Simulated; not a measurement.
## KTaO3: response to strain

The parent structure is KTaO3 in the cubic perovskite structure (space group Pm-3m, No. 221; a = 3.9901 Å). Axes: x, y, z lie along the cube axes.

Strains are applied to the five-atom cell. Symmetry holds the atoms on their centrosymmetric sites, so polar (ferroelectric) displacements and octahedral tilts, which could lower the energies, are left out. Under biaxial strain the out-of-plane vector relaxes; under uniaxial strain the other cell strains are held at zero.

Computed with r2SCAN (plane waves to 500 eV, PAW, no SOC).

Candidates:
(a) isotropic strain +5.40 %
(b) biaxial strain −1.16 %, plane normal [001], relaxed out of plane
(c) isotropic strain −1.22 %
(d) uniaxial strain ε_zz = +5.92 %

Notes on the quantities. energy relative to the base: free energy F.

Question: Order them by energy relative to the base, lowest first.

Answer: (b) biaxial strain −1.16 %, plane normal [001], relaxed out of plane (+5.7 meV/atom), (c) isotropic strain −1.22 % (+12 meV/atom), (d) uniaxial strain ε_zz = +5.92 % (+52 meV/atom), (a) isotropic strain +5.40 % (+182 meV/atom)

No phonon test of stability was made.

The program is a first-principles code.
